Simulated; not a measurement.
## CrAgS2, element substitutions

Consider CrAgS2 (space group R3m, No. 160; ferromagnetic).

```
CrAgS2
1.0
    1.73775     1.00329     6.66544
   -1.73775     1.00329     6.66544
    0.00000    -2.00658     6.66544
Cr Ag S
1 1 2
Cartesian
  0.00000   0.00000   0.01963
  0.00000   0.00000   3.07072
  0.00000   0.00000  14.67876
  0.00000   0.00000   5.45454
```

Each row replaces one element on all its sites; cell and atoms are relaxed.

Method: PBEsol, PAW, 420 eV (no spin-orbit coupling).

```tsv
change	c/a ratio	shortest interatomic distance
base	5.753	2.354 Å
S → P	7.929	2.295 Å
S → Os	4.818	2.328 Å
Cr → Mo	7.313	2.396 Å
```

Other magnetic orders, which the real material may have, were not ruled out. Whether these cells are dynamically stable was not tested. As relaxed here, CrAgP2, CrAgOs2 and AgMoS2 are hypothetical phases, not in the database extracts checked. Seeded moments were not kept for S → P and S → Os. Spin-polarised in the final run: base; the other runs are not. An odd electron count without spin: CrAgP2, CrAgOs2 and AgMoS2. CrAgP2 and AgMoS2 changed shape or symmetry markedly on relaxing and may have left the parent's structure type. AgMoS2 has a high density of states at the Fermi level and may be magnetic at this level.
